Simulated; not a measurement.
Li2S, response to strain

The parent structure is Li$_{2}$S in the anti-fluorite structure (space group Fm-3m, No. 225; a = 5.7057 Å).

Strains are applied to the cell and any free atomic positions relax.

All numbers come from PBE, spin-orbit coupling left out.

| isotropic strain (%) | pressure (GPa) |
|---|---|
| -3 | 4.4 |
| -1 | 1.3 |
| -0.5 | 0.6 |
| 0 | 0.0 |
| 1 | -1.1 |
| 1.5 | ? |
| 2 | -2.2 |
| 2.5 | -2.6 |
| 3 | -3.0 |

Question: Fit P = P₀ − Bδ + Cδ² with δ = (1 + ε)³ − 1 to the rows shown and predict the withheld row.

Answer: Least squares on the printed values gives P₀ = 0.0 GPa, B = 41.5 GPa, C = 100 GPa (largest residual 0.1 GPa); this predicts -1.7 GPa, and the run gives -1.7 GPa, in agreement.

Whether these cells are dynamically stable was not tested.
